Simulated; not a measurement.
AlN, response to strain

Take AlN in the wurtzite structure (space group P6_3mc, No. 186; a = 3.089 Å, c = 4.943 Å) as the base. Axes: x lies along a and z along c of the hexagonal cell.

The cell is strained along x with its other strains held at zero, and any free atomic positions relax.

Level of theory: plane-wave PAW DFT at the LDA level (unnamed code 420 eV), scalar-relativistic without spin-orbit coupling.

Notes on the quantities. energy relative to the base: free energy F.

| uniaxial strain ε_xx (%) | energy relative to the base (meV/atom) |
|---|---|
| -2.4 | 7.5 |
| -1.8 | ? |
| -1.2 | 1.9 |
| -0.6 | 0.5 |
| 0 | 0.0 |

Fit ΔE = Aε² + Bε³ (ε in %) to the rows shown and predict the withheld row.

Least squares on the printed values gives A = 1.35 and B = 0.019 meV/atom (largest residual 0.0 meV/atom); this predicts 4.3 meV/atom, and the run gives 4.2 meV/atom, in agreement. The cubic term is too small to resolve from energies rounded to 0.1 meV/atom, so neither the size nor the sign of B carries meaning here.

Stability against distortions was not tested.
